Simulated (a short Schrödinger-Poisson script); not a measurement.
# MOS inversion layer, ZrO2 on p-type Si(111)

Structure: MOS inversion layer, ZrO2 on p-type Si(111), at 400 K.

| layer | material | thickness (nm) | Na (cm⁻³) |
|---|---|---|---|
| 1 | ZrO2 | 11.4 | - |
| 2 | Si | 220 | 3.9e18 |

The device is made up for the run: typed textbook-type constants, with dimensions and the other settings drawn at random. ZrO2: permittivity 25, conduction-band edge (eV) 1.45, gap (eV) 5.7, electron mass (mₑ) 0.3. Si: permittivity 11.7, conduction-band edge (eV) 0, gap (eV) 1.124, Nv at 300 K (cm⁻³) 3.1e19.

Channel valleys (confinement mass, in-plane density-of-states mass, number): Δ6 0.258, 0.358, 6. At the gate the conduction-band edge of layer 1 lies 1.48 eV − eVg above the Fermi level of the channel; the field vanishes at the back. Gaps are held at their typed values at every temperature. Mesh 0.03 nm at interfaces.

From a short Schrödinger-Poisson script (our own, NumPy): 1D Poisson equation in equilibrium, electrons quantum, Hartree (BenDaniel-Duke, 12 states a valley, the channel's in-plane mass for all, wave functions ending at the dielectric), parabolic valleys, classical holes, full ionisation, no traps, pinning or gate leakage.

```tsv
Vg (V)	electrons (cm⁻²)	C (μF/cm²)	Δ6 E0 (meV)	Δ6 E1 (meV)
0.3	2.21e7	0.488	488.1	654.9
0.35	5.78e7	0.479	454.9	625.4
0.4	1.52e8	0.471	421.5	595.5
0.45	4.06e8	0.464	387.7	565.1
0.5	1.09e9	0.458	353.6	534.4
0.55	2.94e9	0.455	319.3	503.4
0.6	7.96e9	0.459	285.0	472.3
0.65	2.13e10	0.482	251.1	441.3
0.7	5.51e10	0.545	218.3	411.5
0.75	1.31e11	0.668	188.3	384.2
0.8	2.74e11	0.834	162.9	361.3
0.85	4.91e11	0.996	142.7	343.4
0.9	7.72e11	1.12	126.9	329.7
0.95	1.10e12	1.22	114.5	319.3
1	1.46e12	1.28	104.4	311.1
1.05	1.85e12	1.33	96.1	304.5
1.1	2.26e12	1.37	89.1	299.2
1.15	2.68e12	1.40	82.9	294.7
1.2	3.11e12	1.42	77.6	-
1.25	3.55e12	1.44	72.7	-
1.3	3.99e12	1.46	68.4	-
```

Subbands count from the Fermi level; a dash marks a level above the dielectric's band edge.
